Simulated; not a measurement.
# How far PBE and PBEsol part for YNbN3, biaxial strain −4.24 %, plane normal [001], relaxed out of plane

Consider a hypothetical YNbN$_{3}$ crystal, made by putting these elements on the sites of a known structure type (space group R3c, No. 161; weakly magnetic (sensitive to the mesh)).

```yaml
crystal:
  lattice:
    - [2.81552, 1.62554, 4.76900]
    - [-2.81552, 1.62554, 4.76900]
    - [0.00000, -3.25108, 4.76900]
  atoms:
    - { symbol: Y, position: [0.27405, 0.27405, 0.27405] }
    - { symbol: Y, position: [0.77405, 0.77405, 0.77405] }
    - { symbol: Nb, position: [0.50356, 0.50356, 0.50356] }
    - { symbol: Nb, position: [0.00356, 0.00356, 0.00356] }
    - { symbol: N, position: [0.14797, 0.72418, 0.33192] }
    - { symbol: N, position: [0.72418, 0.33192, 0.14797] }
    - { symbol: N, position: [0.33192, 0.14797, 0.72418] }
    - { symbol: N, position: [0.83192, 0.22418, 0.64797] }
    - { symbol: N, position: [0.64797, 0.83192, 0.22418] }
    - { symbol: N, position: [0.22418, 0.64797, 0.83192] }
```

Cartesian axes are those of the cell as printed.

(Cell as relaxed with PBE.)

Levels (PAW): PBE (420 eV, scalar-relativistic without spin-orbit coupling); PBEsol (420 eV, no spin-orbit coupling).

Each level relaxes its own structure.

| base | PBE | PBEsol |
|---|---|---|
| volume per atom | 13.10 Å³ | 12.65 Å³ |
| lattice parameter a | 10.641 bohr | 10.556 bohr |
| band gap | zero | zero |
| largest site moment | 0.26 μB | 0.25 μB |

It is then changed as follows: biaxial strain −4.24 %, plane normal [001], relaxed out of plane (Cartesian); in-plane vectors clamped, the third vector and the atoms free.

```json
[
 {"quantity": "pressure (mean of the normal stresses, compression positive)", "PBE": "10.0 GPa", "PBEsol": "[?]"},
 {"quantity": "band gap", "PBE": "zero", "PBEsol": "[?]"},
 {"quantity": "energy relative to the base (free energy F)", "PBE": "+51 meV/atom", "PBEsol": "[?]"},
 {"quantity": "shortest interatomic distance", "PBE": "3.699 bohr", "PBEsol": "[?]"}
]
```

**Question.** Predict the PBEsol column.

**Answer.** 
- pressure (mean of the normal stresses, compression positive), PBEsol: 10.4 GPa
- band gap, PBEsol: zero
- energy relative to the base (free energy F), PBEsol: +51 meV/atom
- shortest interatomic distance, PBEsol: 3.682 bohr

PBE's pressure lies 0.4 GPa below PBEsol's; PBE's shortest interatomic distance lies 0.017 bohr above PBEsol's (0.5 %); the two agree on the band gap and energy relative to the base. Neither level is exact; PBEsol is the comparison here, not a measurement.

Other magnetic orders were not ruled out. Without a gap, meshes like the base's 10×10×10 leave anisotropic stresses uncertain by several tenths of a GPa, and small strain energies with them. Stability against distortions was not tested.
